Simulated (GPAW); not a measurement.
# Short convergence ladders for the (100) slab of CdSe (cut from a parent of space group no. 186; 8 atoms in the cell)

```
CELL_PARAMETERS angstrom
      4.28710     0.00000     0.00000
      0.00000     6.98897     0.00000
      0.00000     0.00000    20.18789
ATOMIC_POSITIONS crystal
  Cd 0.00000 0.00000 0.46935
  Cd 0.00000 0.50000 0.34674
  Se 0.00000 0.37600 0.46935
  Se 0.00000 0.87600 0.34674
  Cd 0.50000 0.00000 0.65326
  Cd 0.50000 0.50000 0.53065
  Se 0.50000 0.37600 0.65326
  Se 0.50000 0.87600 0.53065
```

Base method: PBEsol, GPAW PAW datasets PBEsol (made by gpaw-setup) (plane waves; GPAW).

Base settings: mode = pw; ecut = 600 eV; xc = PBEsol; kpts = 3 2 1; mesh shift (steps) = 0 0 0; occupations.name = fermi-dirac; occupations.width = 0.05 eV; nbands = -16; convergence.forces = 0.001 eV/Å; symmetry.symmorphic = false.

The count of work is k-points × plane waves × bands × iterations; it is no time. Core times come from one kind of shared machine, to one figure; runs under 30 s give none.

**The vacuum**

The mesh stays at the base's, so the ladder's end is converged at best in this setting alone.

Only quantities that move along the ladder and can be compared are tabulated.

```csv
vacuum between outermost atoms (Å),free energy less the last step's (meV/atom),largest difference of a force vector from the last step's (eV/Å),count of work / last,core time / last (rough)
3.0,-149.85,1.000,0.29,0.3
5.0,-12.13,0.061,0.42,0.4
7.0,-1.82,0.008,0.40,0.3
10.0,-0.06,0.001,0.54,0.5
14.0,0.04,0.006,0.53,0.6
30.0,0.00,0.000,1.0,1
```

Smallest vacuum between outermost atoms (Å) that holds the free energy within 0.5 meV/atom of the last step, with all finer ones: 10.0; the step before is off by 1.8 meV/atom.

Smallest vacuum between outermost atoms (Å) that holds the forces within 0.02 eV/Å of the last step, with all finer ones: 7.0, at 0.40 of the last step's count of work and about 0.3 of the last step's time; the step before is off by 0.061 eV/Å.

**The k-point mesh**

Only quantities that move along the ladder and can be compared are tabulated.

| kpts | free energy less the last step's (meV/atom) | largest difference of a force vector from the last step's (eV/Å) | count of work / last | core time / last (rough) |
|---|---|---|---|---|
| 2 1 1 | -8.90 | 0.296 | 0.14 | 0.3 |
| 3 2 1 | 1.79 | 0.062 | 0.23 | 0.5 |
| 4 2 1 | -4.76 | 0.043 | 0.44 | 0.6 |
| 5 3 1 | -0.62 | 0.015 | 0.43 | 0.9 |
| 6 4 1 | 0.00 | 0.000 | 1.0 | 1 |

Coarsest kpts that holds the forces within 0.02 eV/Å: not settled: the last two steps still differ by 0.015 eV/Å, over half the tolerance, so the ladder does not show it.

Coarsest kpts that holds the free energy within 2 meV/atom of the last step, with all finer ones: 5 3 1, at 0.43 of the last step's count of work; the step before is off by 4.8 meV/atom.

**The plane-wave cutoff**

The mesh stays at the base's, so the ladder's end is converged at best in this setting alone.

Only quantities that move along the ladder and can be compared are tabulated.

```csv
ecut,free energy less the last step's (meV/atom),largest difference of a force vector from the last step's (eV/Å),count of work / last,core time / last (rough)
300 eV,229.54,0.008,0.18,0.2
360 eV,114.70,0.001,0.24,0.1
420 eV,38.36,0.003,0.31,0.3
510 eV,4.16,0.003,0.50,0.4
600 eV,0.42,0.005,0.45,0.6
720 eV,0.27,0.001,0.71,0.6
900 eV,0.00,0.000,1.0,1
```

Coarsest ecut that holds the free energy within 1 meV/atom of the last step, with all finer ones: 600 eV, at 0.45 of the last step's count of work; the step before is off by 4.2 meV/atom.

On the base run: the starting cell has typed, rounded lattice constants, without a prior relaxation at this level. The slab is cut from that crystal, and its faces are unrelaxed. Of the two ways to cut this plane, this is the less stable one: each outermost atom keeps only two of its four bonds, so the missing gap and large forces don't stand for the usual (100) face. Its lattice was rescaled by up to half a per cent. Spin polarisation is off, though cut faces can carry moments; the slab shows no gap. In the base run, forces exceed 1 eV/Å. Without a gap this mesh is coarse (it stands for a supercell whose shortest in-plane vector is 13 Å).
